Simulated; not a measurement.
Start of a relaxation of a bare Li wire along [110], 9 atoms a period:

```
CELL_PARAMETERS angstrom
     16.00000     0.00000     0.00000
      0.00000    14.50000     0.00000
      0.00000     0.00000     4.86489
ATOMIC_POSITIONS crystal
  Li 0.34797 0.38138 0.00000
  Li 0.34797 0.50000 0.50000
  Li 0.34797 0.61862 0.00000
  Li 0.50000 0.38138 0.50000
  Li 0.50000 0.50000 0.00000
  Li 0.50000 0.61862 0.50000
  Li 0.65203 0.38138 0.00000
  Li 0.65203 0.50000 0.50000
  Li 0.65203 0.61862 0.00000
```

Calculation: PBE (plane waves to 420 eV, PAW). Mesh 1×1×14. No spin polarisation. Isolated but for its images some 11 Å away. An idealised model, cut from the bulk lattice. Fermi–Dirac width 0.05 eV. Atoms and the period are free.

Problem. What does it relax into, and how much energy is released?

Solution. The free energy falls by 0.871 eV a period.

```
CELL_PARAMETERS angstrom
     16.00000     0.00000     0.00000
      0.00000    14.50000     0.00000
      0.00000     0.00000     3.27940
ATOMIC_POSITIONS crystal
  Li 0.34612 0.32897 0.00000
  Li 0.35309 0.50000 0.50000
  Li 0.34612 0.67103 0.00000
  Li 0.50000 0.33636 0.50000
  Li 0.50000 0.50000 0.00000
  Li 0.50000 0.66364 0.50000
  Li 0.65388 0.32897 0.00000
  Li 0.64691 0.50000 0.50000
  Li 0.65388 0.67103 0.00000
```
